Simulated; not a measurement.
Bi2Te3: the defect Ge on the Bi site (Ge_Bi)

These are PBE-D3(BJ), PAW (plane waves to 420 eV) values and carry that method's errors. A supercell of 135 sites (3×3×1 repeats of a cell of 15 atoms) was used; the energies come from a 2×2×1 Γ-centred sampling of its zone. Site at the start: the Bi site. Finite-size correction: monopole term and site-potential alignment. Dielectric constants: PBE linear response of the host. Host gap at this level: 0.27 eV. These values are not converged in cell size to better than tenths of an eV.  Spin–orbit coupling is left out, which matters for these heavy elements. Each state is the lowest found from its start.

Charges with a result: +1, 0, −1. Others weren't obtained, and one of them could lie lower, also by skipping a charge.

```csv
charge,moment (μB),point group,largest move off a lattice site (Å),image correction with alignment (eV)
+1*,not spin-polarised,–,0.14,–
0*,quenched,–,0.13,–
−1,not spin-polarised,C3v,0.12,0.05
```

* At this level the carrier isn't localised at the defect: at charge +1 holes occupy the valence band; at charge 0 holes occupy the valence band. Such a state is shallow or no state of the defect, and this cell gives it no level.

Point groups are those of the whole cell at tolerances of 0.03 and 0.1 Å ("near" where only the looser one holds); none is given for unsettled states.

Starting moments that weren't kept: charge 0 began with 1 μB and ended with 0.0.

Flagged in the runs: a host whose relaxation on this sampling wasn't shown to rest, a strain field that reaches the edge of the cell.

All states together cost roughly 27 core-hours.
